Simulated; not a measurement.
We look at the energy change from cell B to cell A (C + 3 H put in, in a slab cell with four surface Al on each face). Reaction: cell B + CH4 (gas) → cell A + 1/2 H2 (gas). A negative value means that the right-hand side lies lower.

Cell A: a slab of Al2O3 (corundum, R-3c) cut along (0001), 124 atoms, hexagonal cell of 9.62 Å (80.1 Å²), symmetry P3 within 0.02 Å, 13.8 Å thick under 17 Å of vacuum, in-plane vectors held at the crystal's; planes from bottom to top: Al4O12 | Al8 | O12 | Al8 | O12 | Al4 × 2 | O12 | Al8 | O12 | Al8 | Al4O12 | CH3, its two faces unlike (dipole correction applied); added, foreign or displaced atoms, above the top plane and within the planes: seven times Al bound to 3 O at 1.70 Å; CH3 bound through C to 1 Al at 2.24 Å; spin state with PBE: net moment 1.0 μB a cell, k-point mesh 3×3×1.
```xyz
124
Lattice="9.6175 0.0000 0.0000 -4.8087 8.3290 0.0000 0.0000 0.0000 30.9922" Properties=species:S:1:pos:R:3 pbc="T T T"
Al    -0.0008     0.0029    19.8347
Al     2.4042     1.3883     8.7571
Al     0.0083     2.7874    18.9101
Al     0.0000     2.7763     9.7400
Al     2.4045     1.3887    11.9219
Al     0.0007     2.7772    12.3741
Al     0.0000     0.0001    10.0090
Al     0.0006    -0.0004    14.0586
Al     0.0008     2.7846    16.2766
Al     0.0014     0.0041    16.7239
Al     2.4047     1.3894    14.5906
Al     2.4099     1.4006    18.6428
O      3.2898    -0.0635     8.8605
O      3.9213     1.4536    19.7986
O     -1.5896     2.8808     8.8612
O      1.6041     2.6975    19.7655
O      0.7043     1.3476     8.8609
O      1.7027     0.0476    19.7917
O      0.9310     1.3932    13.2334
O      1.4964     2.7720    11.0299
O      3.1355     0.1087    13.2326
O     -0.7444     4.0745    11.0299
O      3.1457     2.6612    13.2351
O     -0.7520     1.4826    11.0296
O     -1.5060     2.7867    17.6304
O      1.4758    -0.0045    15.4211
O      0.7449     1.4775    17.6286
O     -0.7311     1.2830    15.4208
O      0.7329     4.0669    17.6030
O      1.6641     2.8902    15.4198
Al    -2.4065     4.1623    19.8347
Al     0.0002     5.5527     8.7571
Al    -2.4044     6.9408    18.9205
Al    -2.4044     6.9408     9.7385
Al     0.0003     5.5523    11.9219
Al    -2.4044     6.9408    12.3716
Al    -2.4045     4.1645    10.0090
Al    -2.4043     4.1652    14.0586
Al    -2.4044     6.9408    16.2832
Al    -2.4086     4.1637    16.7239
Al     0.0009     5.5518    14.5906
Al     0.0081     5.5417    18.6428
O      0.8853     4.1009     8.8616
O      1.5340     5.5911    19.7655
O     -3.9942     7.0453     8.8605
O     -0.8101     6.8306    19.7917
O     -1.6999     5.5117     8.8605
O     -0.7017     4.2063    19.7986
O     -1.4736     5.5592    13.2326
O     -0.9077     6.9361    11.0286
O      0.7318     4.2741    13.2351
O     -3.1486     8.2394    11.0286
O      0.7411     6.8261    13.2334
O     -3.1569     5.6470    11.0286
O     -3.9033     6.9530    17.6295
O     -0.9381     4.1590    15.4136
O     -1.6655     5.6367    17.6295
O     -3.1383     5.4449    15.4211
O     -1.6444     8.2328    17.6295
O     -0.7418     7.0532    15.4211
Al     4.8117    -0.0008    19.8347
Al     7.2131     1.3882     8.7574
Al     4.7950     2.7780    18.9101
Al     4.8088     2.7763     9.7400
Al     7.2131     1.3882    11.9213
Al     4.8076     2.7765    12.3741
Al     4.8088    -0.0001    10.0090
Al     4.8081    -0.0003    14.0586
Al     4.8012     2.7729    16.2766
Al     4.8116    -0.0032    16.7239
Al     7.2131     1.3882    14.5914
Al     7.2131     1.3882    18.6490
O      8.0984    -0.0637     8.8612
O      8.7363     1.4621    19.7921
O      3.2190     2.8807     8.8616
O      6.3875     2.6703    19.7921
O      5.5131     1.3474     8.8612
O      6.5156     0.0321    19.7921
O      5.7406     1.3935    13.2336
O      6.3052     2.7720    11.0296
O      7.9448     0.1103    13.2336
O      4.0643     4.0744    11.0299
O      7.9540     2.6608    13.2336
O      4.0567     1.4825    11.0299
O      3.3247     2.7657    17.6030
O      6.2854    -0.0084    15.4208
O      5.5527     1.4669    17.6304
O      4.0803     1.2726    15.4136
O      5.5611     4.0708    17.6286
O      6.4675     2.8899    15.4208
Al     2.4044     4.1645    20.1977
Al     4.8087     5.5525     8.7571
Al     2.4098     6.9281    18.9101
Al     2.4043     6.9408     9.7400
Al     4.8082     5.5525    11.9219
Al     2.4048     6.9397    12.3741
Al     2.4044     4.1645    10.0099
Al     2.4044     4.1645    14.0743
Al     2.4112     6.9360    16.2766
Al     2.4044     4.1645    16.7600
Al     4.8075     5.5523    14.5906
Al     4.7952     5.5512    18.6428
O      5.6939     4.1006     8.8609
O      6.3205     5.6153    19.7917
O      0.8149     7.0453     8.8609
O      3.9936     6.8336    19.7986
O      3.1088     5.5118     8.8616
O      4.0750     4.2050    19.7655
O      3.3356     5.5582    13.2351
O      3.9008     6.9364    11.0299
O      5.5410     4.2742    13.2334
O      1.6600     8.2389    11.0296
O      5.5513     6.8256    13.2326
O      1.6524     5.6471    11.0299
O      0.9071     6.9451    17.6286
O      3.8781     4.1605    15.4198
O      3.1556     5.6609    17.6030
O      1.6709     5.4428    15.4198
O      3.1664     8.2398    17.6304
O      4.0708     7.0619    15.4136
C      2.4044     4.1645    22.4393
H      3.4823     4.1999    22.5983
H      1.8348     5.0803    22.5983
H      1.8961     3.2133    22.5983
```

Cell B: a slab of Al2O3 (corundum, R-3c) cut along (0001), 120 atoms, hexagonal cell of 9.62 Å (80.1 Å²), symmetry P-3 within 0.02 Å, 11.1 Å thick under 17 Å of vacuum, in-plane vectors held at the crystal's; planes from bottom to top: Al4O12 | Al8 | O12 | Al4 × 2 | O12 | Al4 × 2 | O12 | Al4 × 2 | O12 | Al8 | Al4O12; added, foreign or displaced atoms, within the planes: eight times Al bound to 3 O at 1.70 Å; spin state with PBE: run without spin, k-point mesh 3×3×1.
```yaml
crystal:
  lattice:
    - [9.61749, 0.00000, 0.00000]
    - [-4.80874, 8.32899, 0.00000]
    - [0.00000, 0.00000, 28.63088]
  atoms:
    - { symbol: Al, position: [0.00000, 0.00000, 0.69447] }
    - { symbol: Al, position: [0.33333, 0.16667, 0.30553] }
    - { symbol: Al, position: [0.16667, 0.33333, 0.66024] }
    - { symbol: Al, position: [0.16667, 0.33333, 0.33976] }
    - { symbol: Al, position: [0.33333, 0.16667, 0.41595] }
    - { symbol: Al, position: [0.16667, 0.33333, 0.43182] }
    - { symbol: Al, position: [0.00000, 0.00000, 0.34922] }
    - { symbol: Al, position: [0.00000, 0.00000, 0.49087] }
    - { symbol: Al, position: [0.16667, 0.33333, 0.56818] }
    - { symbol: Al, position: [0.00000, 0.00000, 0.58405] }
    - { symbol: Al, position: [0.33333, 0.16667, 0.50913] }
    - { symbol: Al, position: [0.33333, 0.16667, 0.65078] }
    - { symbol: O, position: [0.33826, 0.99234, 0.30912] }
    - { symbol: O, position: [0.49507, 0.17433, 0.69088] }
    - { symbol: O, position: [0.00766, 0.34592, 0.30912] }
    - { symbol: O, position: [0.32567, 0.32075, 0.69088] }
    - { symbol: O, position: [0.15408, 0.16174, 0.30912] }
    - { symbol: O, position: [0.17925, 0.00493, 0.69088] }
    - { symbol: O, position: [0.18050, 0.16732, 0.46184] }
    - { symbol: O, position: [0.32201, 0.33277, 0.38483] }
    - { symbol: O, position: [0.33268, 0.01318, 0.46184] }
    - { symbol: O, position: [0.16723, 0.48923, 0.38483] }
    - { symbol: O, position: [0.48682, 0.31950, 0.46184] }
    - { symbol: O, position: [0.01077, 0.17799, 0.38483] }
    - { symbol: O, position: [0.01132, 0.33389, 0.61517] }
    - { symbol: O, position: [0.15283, 0.99935, 0.53816] }
    - { symbol: O, position: [0.16611, 0.17743, 0.61517] }
    - { symbol: O, position: [0.00065, 0.15349, 0.53816] }
    - { symbol: O, position: [0.32257, 0.48868, 0.61517] }
    - { symbol: O, position: [0.34651, 0.34717, 0.53816] }
    - { symbol: Al, position: [0.00000, 0.50000, 0.69447] }
    - { symbol: Al, position: [0.33333, 0.66667, 0.30553] }
    - { symbol: Al, position: [0.16667, 0.83333, 0.66024] }
    - { symbol: Al, position: [0.16667, 0.83333, 0.33976] }
    - { symbol: Al, position: [0.33333, 0.66667, 0.41595] }
    - { symbol: Al, position: [0.16667, 0.83333, 0.43182] }
    - { symbol: Al, position: [0.00000, 0.50000, 0.34922] }
    - { symbol: Al, position: [0.00000, 0.50000, 0.49087] }
    - { symbol: Al, position: [0.16667, 0.83333, 0.56818] }
    - { symbol: Al, position: [0.00000, 0.50000, 0.58405] }
    - { symbol: Al, position: [0.33333, 0.66667, 0.50913] }
    - { symbol: Al, position: [0.33333, 0.66667, 0.65078] }
    - { symbol: O, position: [0.33826, 0.49234, 0.30912] }
    - { symbol: O, position: [0.49507, 0.67433, 0.69088] }
    - { symbol: O, position: [0.00766, 0.84592, 0.30912] }
    - { symbol: O, position: [0.32567, 0.82075, 0.69088] }
    - { symbol: O, position: [0.15408, 0.66174, 0.30912] }
    - { symbol: O, position: [0.17925, 0.50493, 0.69088] }
    - { symbol: O, position: [0.18050, 0.66732, 0.46184] }
    - { symbol: O, position: [0.32201, 0.83277, 0.38483] }
    - { symbol: O, position: [0.33268, 0.51318, 0.46184] }
    - { symbol: O, position: [0.16723, 0.98923, 0.38483] }
    - { symbol: O, position: [0.48682, 0.81950, 0.46184] }
    - { symbol: O, position: [0.01077, 0.67799, 0.38483] }
    - { symbol: O, position: [0.01132, 0.83389, 0.61517] }
    - { symbol: O, position: [0.15283, 0.49935, 0.53816] }
    - { symbol: O, position: [0.16611, 0.67743, 0.61517] }
    - { symbol: O, position: [0.00065, 0.65349, 0.53816] }
    - { symbol: O, position: [0.32257, 0.98868, 0.61517] }
    - { symbol: O, position: [0.34651, 0.84717, 0.53816] }
    - { symbol: Al, position: [0.50000, 0.00000, 0.69447] }
    - { symbol: Al, position: [0.83333, 0.16667, 0.30553] }
    - { symbol: Al, position: [0.66667, 0.33333, 0.66024] }
    - { symbol: Al, position: [0.66667, 0.33333, 0.33976] }
    - { symbol: Al, position: [0.83333, 0.16667, 0.41595] }
    - { symbol: Al, position: [0.66667, 0.33333, 0.43182] }
    - { symbol: Al, position: [0.50000, 0.00000, 0.34922] }
    - { symbol: Al, position: [0.50000, 0.00000, 0.49087] }
    - { symbol: Al, position: [0.66667, 0.33333, 0.56818] }
    - { symbol: Al, position: [0.50000, 0.00000, 0.58405] }
    - { symbol: Al, position: [0.83333, 0.16667, 0.50913] }
    - { symbol: Al, position: [0.83333, 0.16667, 0.65078] }
    - { symbol: O, position: [0.83826, 0.99234, 0.30912] }
    - { symbol: O, position: [0.99507, 0.17433, 0.69088] }
    - { symbol: O, position: [0.50766, 0.34592, 0.30912] }
    - { symbol: O, position: [0.82567, 0.32075, 0.69088] }
    - { symbol: O, position: [0.65408, 0.16174, 0.30912] }
    - { symbol: O, position: [0.67925, 0.00493, 0.69088] }
    - { symbol: O, position: [0.68050, 0.16732, 0.46184] }
    - { symbol: O, position: [0.82201, 0.33277, 0.38483] }
    - { symbol: O, position: [0.83268, 0.01318, 0.46184] }
    - { symbol: O, position: [0.66723, 0.48923, 0.38483] }
    - { symbol: O, position: [0.98682, 0.31950, 0.46184] }
    - { symbol: O, position: [0.51077, 0.17799, 0.38483] }
    - { symbol: O, position: [0.51132, 0.33389, 0.61517] }
    - { symbol: O, position: [0.65283, 0.99935, 0.53816] }
    - { symbol: O, position: [0.66611, 0.17743, 0.61517] }
    - { symbol: O, position: [0.50065, 0.15349, 0.53816] }
    - { symbol: O, position: [0.82257, 0.48868, 0.61517] }
    - { symbol: O, position: [0.84651, 0.34717, 0.53816] }
    - { symbol: Al, position: [0.50000, 0.50000, 0.69447] }
    - { symbol: Al, position: [0.83333, 0.66667, 0.30553] }
    - { symbol: Al, position: [0.66667, 0.83333, 0.66024] }
    - { symbol: Al, position: [0.66667, 0.83333, 0.33976] }
    - { symbol: Al, position: [0.83333, 0.66667, 0.41595] }
    - { symbol: Al, position: [0.66667, 0.83333, 0.43182] }
    - { symbol: Al, position: [0.50000, 0.50000, 0.34922] }
    - { symbol: Al, position: [0.50000, 0.50000, 0.49087] }
    - { symbol: Al, position: [0.66667, 0.83333, 0.56818] }
    - { symbol: Al, position: [0.50000, 0.50000, 0.58405] }
    - { symbol: Al, position: [0.83333, 0.66667, 0.50913] }
    - { symbol: Al, position: [0.83333, 0.66667, 0.65078] }
    - { symbol: O, position: [0.83826, 0.49234, 0.30912] }
    - { symbol: O, position: [0.99507, 0.67433, 0.69088] }
    - { symbol: O, position: [0.50766, 0.84592, 0.30912] }
    - { symbol: O, position: [0.82567, 0.82075, 0.69088] }
    - { symbol: O, position: [0.65408, 0.66174, 0.30912] }
    - { symbol: O, position: [0.67925, 0.50493, 0.69088] }
    - { symbol: O, position: [0.68050, 0.66732, 0.46184] }
    - { symbol: O, position: [0.82201, 0.83277, 0.38483] }
    - { symbol: O, position: [0.83268, 0.51318, 0.46184] }
    - { symbol: O, position: [0.66723, 0.98923, 0.38483] }
    - { symbol: O, position: [0.98682, 0.81950, 0.46184] }
    - { symbol: O, position: [0.51077, 0.67799, 0.38483] }
    - { symbol: O, position: [0.51132, 0.83389, 0.61517] }
    - { symbol: O, position: [0.65283, 0.49935, 0.53816] }
    - { symbol: O, position: [0.66611, 0.67743, 0.61517] }
    - { symbol: O, position: [0.50065, 0.65349, 0.53816] }
    - { symbol: O, position: [0.82257, 0.98868, 0.61517] }
    - { symbol: O, position: [0.84651, 0.84717, 0.53816] }
```

Reference: an isolated H2 molecule (singlet) in a box of 11 × 11 × 13 Å.

Reference: an isolated CH4 molecule (singlet) in a box of 12 × 12 × 13 Å.

Computed with an electronic-structure code (plane waves, PAW), the program's default PAW set, cutoff 420 eV, 500 eV for r2SCAN. The structures are at rest with PBE, within the held lattices; other levels are single points on them. HSE06 runs on coarser k-point meshes, mended by the PBE difference between the two meshes. Neutral cells; Fermi-Dirac smearing of at most 0.05 eV in the solids, energies taken to zero width. The lattices are those relaxed with PBE, so at other levels the solids can be strained, which adds to the spread. Larger cells are relaxed from a start prepared with the learned potential CHGNet, on a coarser mesh till forces fall under 0.03 eV/Å, which some starts already meet. A dispersion term (D3(BJ), or D4 for r2SCAN) was computed beside these levels and is taken off wherever the name lacks it. The PAW files were made for PBE and serve at the other functionals too. Space groups of crystals are read within 0.01 Å. Nuclei at rest; no vibrational terms. No structure search was made; lower ones may exist. No search over spin orders was made beyond those shown. Values are for these cell sizes. Cell A has symmetry P3 within 0.02 Å and got no random move, so less symmetric positions, which may lie lower, weren't tried. Cell B has symmetry P-3 within 0.02 Å and got no random move, so less symmetric positions, which may lie lower, weren't tried.

**Question.** Estimate the value that HSE06 returns for this input.

**Answer.** 2.10 eV, for cell B + CH4 (gas) → cell A + 1/2 H2 (gas).

**Question.** List the value at the remaining levels and say how far they part.

**Answer.** 
```
Method  value (eV)  less HSE06
------  ----------  ----------
PBE           1.98       -0.12
r2SCAN        1.84       -0.26
```

The levels shown span 0.26 eV, from r2SCAN (1.84) to HSE06 (2.10).

The program is an electronic-structure code.
